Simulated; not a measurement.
Migration of interstitial F, charge -1, in different hosts. Level of theory: PBE, PAW (plane waves to 420 eV).

Barriers are those of the lowest checked hop between equivalent sites, from the lowest site run (climbing-image NEB, static, fixed cells, no finite-size terms; on the finer meshes named, energies are single points at the band's geometries). One hop need not carry long-range diffusion, and untried routes could be lower. Saddle orders were checked for a part of the study's bands only and are not shown. Charge states are imposed.

| Host | Route | Hop (Å) | Neighbours at the saddle | Barrier (eV) | Cell |
|---|---|---|---|---|---|
| rock-salt CaO | F moves farthest | 2.41 | 2 Ca at 2.03; 2 O at 2.32 Å | ? | 64 sites, 2×2×2 shifted |
| monoclinic ZrO2 | F moves farthest | 1.62 | 4 O at 2.38, O at 2.71, O at 2.72; 2 Zr at 2.16 Å | 0.15 | 96 sites, 2×2×2 shifted |
| beta Ga2O3 | F moves farthest | 2.27 | Ga at 2.08, Ga at 2.10, 2 Ga at 2.56; 2 O at 2.31, O at 2.61, O at 2.62 Å | 0.49 | 120 sites, 2×2×2 shifted |

Some entries are withheld; supply them.


- rock-salt CaO, Barrier (eV): 1.18
